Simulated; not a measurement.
A calculation on NiAs-type CoSb returned lattice constant a 3.881 Å, lattice parameter c 5.194 Å, equilibrium volume per atom 16.93 Å³/atom, bulk modulus 133 GPa, cohesive energy 3.99 eV/atom, formation enthalpy -0.136 eV/atom.

For reference: formation enthalpy -0.217 ± 0.04 eV/atom (measured, 298 K, copied from a table, unchecked, no zero-point or thermal correction; as tabulated in Wang et al. (2021), doi:10.1038/s41598-021-94550-5).

### Question
Which level of theory produced these numbers?
A) PBEsol
B) PBE
C) r²SCAN
D) LDA

### Answer
B, PBE

The others give: LDA 3.789 Å, 5.081 Å, 15.79 Å³/atom, 163 GPa, 5.41 eV/atom, -0.247 eV/atom; PBEsol 3.825 Å, 5.119 Å, 16.21 Å³/atom, 152 GPa, 4.68 eV/atom, -0.206 eV/atom; r²SCAN 3.848 Å, 5.154 Å, 16.53 Å³/atom, 145 GPa, 3.66 eV/atom, -0.034 eV/atom.

Unless a cell is named, each level is at its own relaxed cell (LDA 15.79, PBE 16.93, PBEsol 16.21, r²SCAN 16.53 Å³/atom).

The crystal itself was run without spin with LDA, PBEsol, r²SCAN, PBE.

Caveats: an element that serves as reference relaxed to a cell well above its measured volume (PBE). The program's density-functional and Hartree–Fock values are scalar-relativistic unless marked +SOC, with PAW data made under PBE.
